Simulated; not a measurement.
# A computed series for TiO2: pressure series

Start from TiO₂ in the anatase structure (space group I4_1/amd, No. 141; a = 3.799 Å, c = 9.701 Å).

Cell and atoms are relaxed at each pressure.

Levels (PAW): PBE (420 eV, spin-orbit coupling left out); r2SCAN (500 eV, scalar-relativistic without spin-orbit coupling).

The base cell above is that of PBE; each level relaxes its own structures.

```json
[
 {"case": "pressure −2 GPa", "smallest direct gap, PBE": "2.41 eV", "smallest direct gap, r2SCAN": "2.85 eV"},
 {"case": "pressure −1 GPa", "smallest direct gap, PBE": "2.42 eV", "smallest direct gap, r2SCAN": "?"},
 {"case": "pressure 0.3 GPa", "smallest direct gap, PBE": "2.43 eV", "smallest direct gap, r2SCAN": "2.87 eV"},
 {"case": "pressure 0.7 GPa", "smallest direct gap, PBE": "2.44 eV", "smallest direct gap, r2SCAN": "2.87 eV"},
 {"case": "pressure 1.5 GPa", "smallest direct gap, PBE": "2.44 eV", "smallest direct gap, r2SCAN": "?"},
 {"case": "pressure 3 GPa", "smallest direct gap, PBE": "2.45 eV", "smallest direct gap, r2SCAN": "?"},
 {"case": "pressure 5 GPa", "smallest direct gap, PBE": "2.46 eV", "smallest direct gap, r2SCAN": "?"},
 {"case": "pressure 7.5 GPa", "smallest direct gap, PBE": "2.47 eV", "smallest direct gap, r2SCAN": "2.91 eV"},
 {"case": "pressure 10 GPa", "smallest direct gap, PBE": "2.48 eV", "smallest direct gap, r2SCAN": "2.92 eV"}
]
```

Problem. Complete the table.

Solution. 
- pressure −1 GPa, smallest direct gap, r2SCAN: 2.86 eV
- pressure 1.5 GPa, smallest direct gap, r2SCAN: 2.88 eV
- pressure 3 GPa, smallest direct gap, r2SCAN: 2.89 eV
- pressure 5 GPa, smallest direct gap, r2SCAN: 2.90 eV

PBE lies below r2SCAN in every row, by 0.44 eV to 0.44 eV. Near ties aside, they put the cases in the same order.

Load acts through the strain it causes; cell and atoms are relaxed under it. No phonon test of stability was made. Competing high-pressure phases were not computed. All final runs are without spin polarisation.
